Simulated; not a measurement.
System: antifluorite Rb₂S. Method: HSE06 (PAW).

Numerical settings: plane-wave cutoff 460 eV, 6×6×6 k mesh, Fermi–Dirac smearing 0.01 eV, scalar-relativistic PAW data made under PBE.

Cell (measured lattice):

```cif
data_Rb2S
_chemical_formula_sum 'Rb2 S1'
_space_group_name_H-M_alt 'P 1'
_space_group_IT_number 1
_cell_length_a 5.40923
_cell_length_b 5.40923
_cell_length_c 5.40923
_cell_angle_alpha 60.000
_cell_angle_beta 60.000
_cell_angle_gamma 60.000
loop_
_space_group_symop_operation_xyz
  'x, y, z'
loop_
_atom_site_label
_atom_site_type_symbol
_atom_site_fract_x
_atom_site_fract_y
_atom_site_fract_z
_atom_site_occupancy
Rb1 Rb 0.25000 0.25000 0.25000 1
Rb2 Rb 0.75000 0.75000 0.75000 1
S1 S 0.00000 0.00000 0.00000 1
```

Task: Estimate the band gap and smallest direct gap on the k points sampled that the calculation returns.

Result: 
- band gap = 3.03 eV (on the SCF k mesh)
- smallest direct gap on the k points sampled = 3.47 eV

Note: cell and atoms aren't relaxed at this level (pressure 1.0 GPa).

Spin–orbit coupling is not included.

The computed numbers hold no vibrational or temperature effects.

Cost on a shared machine: very roughly 80 core-seconds.
